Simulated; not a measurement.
Consider FeP2 (space group Pnnm, No. 58; non-magnetic; a cell from a computed database, its experimental status unchecked).

```
FeP2
1.0
    4.91893     0.00000     0.00000
    0.00000     5.58076     0.00000
    0.00000     0.00000     2.68474
Fe P
2 4
Cartesian
  2.45947   2.79038   1.34237
  0.00000   0.00000   0.00000
  1.61612   4.83736   1.34237
  3.30281   0.74340   1.34237
  4.07559   3.53378   0.00000
  0.84334   2.04698   0.00000
```

Cartesian axes are those of the cell as printed.

Calculations: PBEsol, no SOC.

Base values:

| Property | Result |
|---|---|
| Band gap | 0.41 eV |
| Gap character | indirect, Γ → Γ–Z (53 % along) |

Modification: uniaxial strain ε_yy = −3.11 %, all other strain components held at zero; the atoms relax in the strained cell.

Problem. Estimate the effect on the energy relative to the base.

Solution. The energy grows by 21 meV/atom.

Problem. How does this affect the band gap?

Solution. The band gap falls by 0.082 eV, from 0.41 eV to 0.32 eV.

Problem. What happens to the gap character?

Solution. The gap character changes from indirect, Γ → Γ–Z (53 % along) to indirect, R → Γ–Z (53 % along).

Problem. Predict the new stress.

Solution. The stress (xx, yy, zz, yz, xz, xy; compression positive) is (3.89, 17.92, 1.24, 0.00, 0.00, 0.00) GPa.

Whether these cells are dynamically stable was not tested. Starting moments died away, wholly or in part, for the base; another magnetic solution may exist. All final runs are without spin polarisation.
